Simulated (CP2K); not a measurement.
CP2K 2026.2, DFT, PBE, Gaussian and plane waves, DZVP-MOLOPT bases, GTH-PBE potentials: SiS2 (from the phase in space group 122, mp-7583) (Si2S4), 6 atoms. Basis and mesh were picked for this test and aren't claimed converged.

```json
{
  "cell": "5.85, 5.85, 5.85 Å; 123.3, 123.3, 84.4°",
  "task": "scf",
  "basis": "Si=DZVP-MOLOPT-SR-GTH-q4 S=DZVP-MOLOPT-SR-GTH-q6",
  "GLOBAL/RUN_TYPE": "ENERGY_FORCE",
  "GLOBAL/PRINT_LEVEL": "LOW",
  "QS/METHOD": "GPW",
  "QS/EPS_DEFAULT": "1e-12",
  "MGRID/CUTOFF": "280 Ry",
  "MGRID/REL_CUTOFF": "50 Ry",
  "SCF/SCF_GUESS": "ATOMIC",
  "SCF/EPS_SCF": "1e-06",
  "SCF/MAX_SCF": "150",
  "SCF/DIAGONALIZATION/ALGORITHM": "STANDARD",
  "SCF/ADDED_MOS": "6",
  "SCF/SMEAR/METHOD": "FERMI_DIRAC",
  "SCF/SMEAR/ELECTRONIC_TEMPERATURE": "[K] 300",
  "KPOINTS/SCHEME": "MONKHORST-PACK 4 4 4",
  "KPOINTS/GAMMA_CENTERED": "T",
  "GLOBAL/PREFERRED_DIAG_LIBRARY": "ELPA (default)",
  "MGRID/NGRIDS": "4 (default)",
  "basis_functions": "78"
}
```

Settings of this run: SCF/MIXING/METHOD = KERKER_MIXING, SCF/MIXING/ALPHA = 0.4, SCF/MIXING/NBUFFER = 8, SCF/MIXING/BETA = 0.5; 2 ranks.

```tsv
step	method	convergence	change of energy (Ha)
1	NoMix/Diag.	1.16214093	-4.91E+01
2	Kerker/Diag.	0.11307118	6.26E-01
3	Kerker/Diag.	0.02705204	-4.12E-01
4	Kerker/Diag.	0.00622621	-6.75E-02
5	Kerker/Diag.	0.00152393	5.88E-03
6	Kerker/Diag.	0.00059681	1.67E-02
7	Kerker/Diag.	0.00028390	1.43E-02
8	Kerker/Diag.	0.00015489	1.02E-02
9	Kerker/Diag.	0.00011049	6.77E-03
10	Kerker/Diag.	0.00007549	4.37E-03
11	Kerker/Diag.	0.00005017	2.77E-03
12	Kerker/Diag.	0.00003286	1.75E-03
13	Kerker/Diag.	0.00002135	1.09E-03
14	Kerker/Diag.	0.00001382	6.82E-04
15	Kerker/Diag.	0.00000893	4.24E-04
16	Kerker/Diag.	0.00000576	2.63E-04
17	Kerker/Diag.	0.00000372	1.63E-04
18	Kerker/Diag.	0.00000240	1.01E-04
19	Kerker/Diag.	0.00000155	6.26E-05
20	Kerker/Diag.	0.00000100	3.87E-05
21	Kerker/Diag.	0.00000065	2.39E-05
```

It converged after 21 SCF steps.

**Question.** Which change of one setting makes this cycle converge in far fewer steps?

**Answer.** Several could match; the one computed here: SCF/MIXING/METHOD = BROYDEN_MIXING (10 SCF steps), all else kept. The first change moves the result by: energy under 0.001 meV/atom, forces (largest component) 0.0013 meV/Å. Counts are of single runs.
